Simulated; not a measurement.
A bare Ti wire, first cut from hcp Ti along [0001], 13 atoms a period, stretched and compressed along its axis from its relaxed period of 2.876 Å, atoms relaxed at each length.

Method: PBE (plane waves to 420 eV, PAW). Mesh 1×1×14. No spin polarisation, so a magnetic state wasn't tested. Periodic images stand 17 Å apart, axis to axis. An idealised model: the relaxed period is far shorter than the c axis of bulk hcp Ti, so the wire has collapsed along its axis into another structure and is no longer hcp. The results hold for that collapsed wire. Only distortions within the start's symmetry and period were free. Buckling under compression is shut out by symmetry and the short period. Energies are free energies at a Fermi–Dirac width of 0.05 eV, from the unstrained cell.

```csv
strain (%),energy (meV a period),axial force (nN)
-3.0,(withheld),(withheld)
-1.5,+12,-0.79
0.0,0,+0.02
+1.5,+17,+1.26
+3.0,+67,+2.49
+6.0,(withheld),(withheld)
```

Task: Fill in the missing entries.

Result: 
- +6.0, energy (meV a period): +254
- +6.0, axial force (nN): +4.29
- -3.0, energy (meV a period): +34
- -3.0, axial force (nN): -1.23
